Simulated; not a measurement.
# A computed series for RuP2: carrier doping

Base system: RuP2 (space group Pnnm, No. 58; a = 5.103 Å, b = 5.869 Å, c = 2.862 Å).

Carriers are added at fixed cell with a uniform background; the Fermi–Dirac width is that of 300 K.

Method: PBEsol, spin-orbit coupling left out.

Notes on the quantities. Fermi level from band edge: Fermi level relative to the doped band's edge (positive inside the band; to 0.05 eV).

```csv
hole density (10^21 cm⁻³),Fermi level from band edge (eV)
2,0.30
3,0.30
10,?
20,0.70
```

**Question.** Fit E_F = C n^s, fitted as a line in log–log form (a parabolic band gives s = 2/3) to the rows shown and predict the withheld row.

**Answer.** Least squares on the printed values gives C = 0.21 eV, s = 0.39 (largest residual 0.03 eV); this predicts 0.53 eV, and the run gives 0.50 eV, in agreement.

Charged cell with a jellium background: band edges are those of the host's band count, energies are not comparable with the neutral cell, and many-body gap narrowing is missing. Whether these cells are dynamically stable was not tested.
